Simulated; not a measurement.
Surface dipole of C on the unreconstructed (111) surface of fcc Al against coverage, at the site 'hollow Al-Al-Al over Al at depth 2.3 Å', the lowest in the largest cell among the sites where it stayed whole and in place in three cells or more. Each cell holds one C; the change of the work function counts from the clean slab in the same cell, the adsorption energy from an atom of graphite (no zero-point or thermal terms).

The numbers are results of PBE (plane waves to 420 eV, PAW), not measurements.

Slabs of 4 planes (7.0 Å), the lower half held, dipole-corrected, Fermi-Dirac smearing 0.1 eV, no spin-orbit coupling.

```
area an adsorbate A (Å²)  k-mesh  Δφ (eV)  E_ads (eV)  height (Å)  moment of the cell (μB)
------------------------  ------  -------  ----------  ----------  -----------------------
63.7                         4x4    -0.10        1.15        0.08                     0.00
28.3                         6x6    -0.19        1.31       -0.14                     0.00
14.1                        6x12     1.23        2.23        0.56                     0.00
7.1                        12x12     2.69        3.37        1.00                     0.00
```

Work out the dipole that each adsorbate adds along the outward normal, from the Helmholtz relation, and say how it changes with coverage.

A sheet of dipoles p at n = 1/A per area shifts the vacuum level, Δφ = −e n p/ε₀, so p = −ε₀ A Δφ/e with ε₀ = 0.005526 e/(V·Å) and 1 e·Å = 4.803 D. A = 63.7 Å²: p = 0.035 e·Å = 0.17 D. A = 28.3 Å²: p = 0.030 e·Å = 0.14 D. A = 14.1 Å²: p = -0.096 e·Å = -0.46 D. A = 7.1 Å²: p = -0.106 e·Å = -0.51 D. The dipole points out of the surface at the lowest coverage (positive end outward, lowering the work function) and changes sign between 28.3 and 14.1 Å² an adsorbate, so that it points into the surface in the two densest layers.

Topping's model of dipoles that weaken each other is not fitted: it wants three cells n × n with a clear dipole that keeps its sign and shrinks with coverage.

Binding. From the thinnest to the densest layer E_ads moves by 2.22 eV: binding is weaker in the densest layer. The k-meshes sample all cells equally densely, but the slabs are thin, which leaves small differences open.
